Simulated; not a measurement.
Take Ag$_{3}$SI in the anti-perovskite structure (space group Pm-3m, No. 221; a = 4.869 Å) as the base.

One thing is altered: a hydrostatic pressure of 10 GPa.

Levels (PAW): PBEsol (420 eV, scalar-relativistic without spin-orbit coupling); PBEsol+SOC (420 eV, noncollinear with spin-orbit coupling).

The geometry is relaxed with PBEsol.

- PBEsol lowest conduction level above the VBM at special points = M 0.65 eV; Γ 1.11 eV; X 2.47 eV; R 4.94 eV
- PBEsol gap character = direct at M
- PBEsol pressure = 9.98 GPa

Task: What does PBEsol+SOC give at this geometry for the lowest conduction level above the VBM at special points, gap character and pressure?

Result: The lowest conduction level above the VBM at special points goes from M 0.65 eV; Γ 1.11 eV; X 2.47 eV; R 4.94 eV to M 0.46 eV; Γ 0.92 eV; X 2.27 eV; R 4.41 eV; the gap character stays direct at M; the pressure is nearly the same (9.98 GPa against 9.96 GPa).

Single points use the geometry relaxed with PBEsol. Differences between runs with and without spin-orbit coupling are approximate. With I present, leaving out spin-orbit coupling can change the band edges. Load acts through the strain it causes; cell and atoms are relaxed under it. No phonon test of stability was made. Competing high-pressure phases were not computed.
